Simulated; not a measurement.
Starting structure for a constructed model of the (111) surface of fcc Au, (√3x√3)R30° surface alloy, Al on one Au site of the top plane (bottom of the slab: a bare face, its two planes held).

```
CELL_PARAMETERS angstrom
      4.40939     2.54576     0.00000
     -4.40939     2.54576     0.00000
      0.00000     0.00000    28.00000
ATOMIC_POSITIONS crystal
  Au 0.00000 0.66667 0.28624
  Au 0.33333 0.33333 0.28624
  Au 0.66667 0.00000 0.28624
  Au 0.00000 0.33333 0.37196
  Au 0.33333 0.00000 0.37196
  Au 0.66667 0.66667 0.37196
  Au 0.00000 0.00000 0.45768
  Au 0.33333 0.66667 0.45768
  Au 0.66667 0.33333 0.45768
  Au 0.00000 0.66667 0.54340
  Au 0.33333 0.33333 0.54340
  Au 0.66667 0.00000 0.54340
  Au 0.00000 0.33333 0.62912
  Au 0.33333 0.00000 0.62912
  Au 0.66667 0.66667 0.62912
  Al 0.00000 0.00000 0.71376
  Au 0.33333 0.66667 0.71376
  Au 0.66667 0.33333 0.71376
```

Method: PBE (plane waves to 420 eV, PAW).

Model: 18-atom slab, 12.0 Å thick at the start, 9x9x1 mesh, Fermi-Dirac 0.1 eV, dipole correction, 6 atoms held, the rest relaxed; symmetry of the start imposed; no spin, no spin-orbit, no U. Held atoms (counted from 1): 1, 2, 3, 4, 5, 6.

Q: Which atoms move most when this structure relaxes, how far, and what energy is gained?

A: the energy falls by 0.071 eV. It is one candidate, not shown to be the stable structure of the face. Moves over a fifth of the largest (Å, atoms counted from 1):

```csv
atom,Δx,Δy,Δz
Al16,0.00,0.00,-0.15
Au17,0.00,0.00,0.09
Au18,0.00,0.00,0.09
```

Path of the relaxation:

| step | E − E_final (eV) | largest force component (eV/Å) |
|---|---|---|
| 1 | 0.071 | 0.417 |
| 2 | 0.011 | 0.176 |
| 3 | 0.000 | 0.021 |
| 4 | 0.000 | 0.003 |
